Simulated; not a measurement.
Consider BP in the zinc blende structure (space group F-43m, No. 216; a = 4.548 Å). Axes: x, y, z lie along the cube axes.

Computed with plane-wave PAW DFT at the PBE level (unnamed code 420 eV), spin-orbit coupling left out.

Strains are applied to the cell and any free atomic positions relax.

One change was made to it. Results:

| quantity | base | after |
|---|---|---|
| pressure (mean of the normal stresses, compression positive) | 0.01 GPa | 2.52 GPa |
| energy relative to the base (free energy F) | 0 meV/atom | +2.8 meV/atom |
| band gap | 1.25 eV | 1.00 eV |

Problem. Name the change that was made.
A. uniaxial strain ε_zz = −1.50 %
B. uniaxial strain ε_zz = +2.50 %
C. uniaxial strain ε_zz = +3.00 %
D. uniaxial strain ε_zz = −3.00 %
E. uniaxial strain ε_zz = +1.50 %

Solution. A, uniaxial strain ε_zz = −1.50 %. For comparison, the band gap in the other runs: uniaxial strain ε_zz = +1.50 % gives 1.16 eV; uniaxial strain ε_zz = −3.00 % gives 0.75 eV; uniaxial strain ε_zz = +3.00 % gives 1.07 eV; uniaxial strain ε_zz = +2.50 % gives 1.10 eV.

No phonon test of stability was made.
